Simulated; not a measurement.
MoCr (model structure, Fm-3m, No. 225, 2 atoms in the cell), treated with r²SCAN (plane waves, PAW).

Numerical settings: plane-wave cutoff 560 eV, 20×20×20 k mesh, Fermi–Dirac smearing 0.05 eV, spin-polarised (converged ferrimagnetic, with the Mo moment antiparallel to the larger Cr moment), scalar-relativistic PAW data made under PBE.

Cell (relaxed at this level):

```cif
data_CrMo
_chemical_formula_sum 'Cr1 Mo1'
_space_group_name_H-M_alt 'P 1'
_space_group_IT_number 1
_cell_length_a 3.52464
_cell_length_b 3.52464
_cell_length_c 3.52464
_cell_angle_alpha 60.000
_cell_angle_beta 60.000
_cell_angle_gamma 60.000
loop_
_space_group_symop_operation_xyz
  'x, y, z'
loop_
_atom_site_label
_atom_site_type_symbol
_atom_site_fract_x
_atom_site_fract_y
_atom_site_fract_z
_atom_site_occupancy
Cr1 Cr 0.00000 0.00000 0.00000 1
Mo1 Mo 0.50000 0.50000 0.50000 1
```
Starting moments (μB, in the order of the record's atoms Cr Mo): 4.0 0.0.

**Question.** Estimate the bulk modulus that the calculation returns.

**Answer.** 
- bulk modulus: 134 GPa

The run finds no gap.

Note: the magnetic order was assumed, not searched for or taken from measurement; the bulk modulus is −V dP/dV from two relaxed cells at ±2 % in volume; the relaxation could raise the start's symmetry but not lower it, so the cell can be a saddle point.

Static lattice: no zero-point or thermal effects.

A model structure was made by putting elements into a prototype or built by hand; it is no filed structure, need not be a known phase, and can be a saddle point held by its symmetry.
